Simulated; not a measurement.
Start of a relaxation of (Ge)13/(ZnSe)1 zinc blende (110) superlattice on Ge (the substrate's cell is 0.3 % off cubic on its mesh, so the two in-plane strains differ):

```xyz
28
Lattice="4.0776 0.0000 0.0000 0.0000 5.7506 0.0000 0.0000 0.0000 28.5315" Properties=species:S:1:pos:R:3 pbc="T T T"
Ge     0.0000     0.0000     0.0000
Ge     2.0388     1.4377     0.0000
Ge     2.0388     2.8753     2.0388
Ge     0.0000     4.3130     2.0388
Ge     0.0000     0.0000     4.0776
Ge     2.0388     1.4377     4.0776
Ge     2.0388     2.8753     6.1165
Ge     0.0000     4.3130     6.1165
Ge     0.0000     0.0000     8.1553
Ge     2.0388     1.4377     8.1553
Ge     2.0388     2.8753    10.1941
Ge     0.0000     4.3130    10.1941
Ge     0.0000     0.0000    12.2329
Ge     2.0388     1.4377    12.2329
Ge     2.0388     2.8753    14.2718
Ge     0.0000     4.3130    14.2718
Ge     0.0000     0.0000    16.3106
Ge     2.0388     1.4377    16.3106
Ge     2.0388     2.8753    18.3494
Ge     0.0000     4.3130    18.3494
Ge     0.0000     0.0000    20.3882
Ge     2.0388     1.4377    20.3882
Ge     2.0388     2.8753    22.4271
Ge     0.0000     4.3130    22.4271
Ge     0.0000     0.0000    24.4659
Ge     2.0388     1.4377    24.4659
Zn     2.0388     2.8753    26.4987
Se     0.0000     4.3130    26.4987
```

Method: PBE (plane waves to 420 eV, PAW). Spin–orbit coupling is left out. Its k-point mesh 8×6×1, Fermi–Dirac width 0.01 eV.

Held fixed: cell quantities a, b, angles; free forces relaxed under 0.02 eV/Å.

Question: What does it relax into, and how much energy is released?

Answer: The energy falls by 0.209 eV, and the end has space group Pmm2, which the start had and the run cannot lower.

```xyz
28
Lattice="4.0776 0.0000 0.0000 0.0000 5.7506 0.0000 0.0000 0.0000 28.6451" Properties=species:S:1:pos:R:3 pbc="T T T"
Ge     0.0000     0.1155     0.1246
Ge     2.0388     1.5408    -0.0335
Ge     2.0388     2.8244     2.0921
Ge     0.0000     4.2639     2.0631
Ge     0.0000    -0.0232     4.1029
Ge     2.0388     1.4142     4.1372
Ge     2.0388     2.8483     6.1714
Ge     0.0000     4.2863     6.1501
Ge     0.0000    -0.0266     8.1946
Ge     2.0388     1.4125     8.2072
Ge     2.0388     2.8483    10.2442
Ge     0.0000     4.2874    10.2384
Ge     0.0000    -0.0272    12.2816
Ge     2.0388     1.4121    12.2816
Ge     2.0388     2.8483    14.3191
Ge     0.0000     4.2874    14.3249
Ge     0.0000    -0.0266    16.3687
Ge     2.0388     1.4125    16.3560
Ge     2.0388     2.8483    18.3919
Ge     0.0000     4.2863    18.4132
Ge     0.0000    -0.0232    20.4604
Ge     2.0388     1.4142    20.4261
Ge     2.0388     2.8244    22.4712
Ge     0.0000     4.2639    22.5002
Ge     0.0000     0.1155    24.4387
Ge     2.0388     1.5408    24.5968
Zn     2.0388     2.9378    26.6042
Se     0.0000     4.4754    26.6042
```
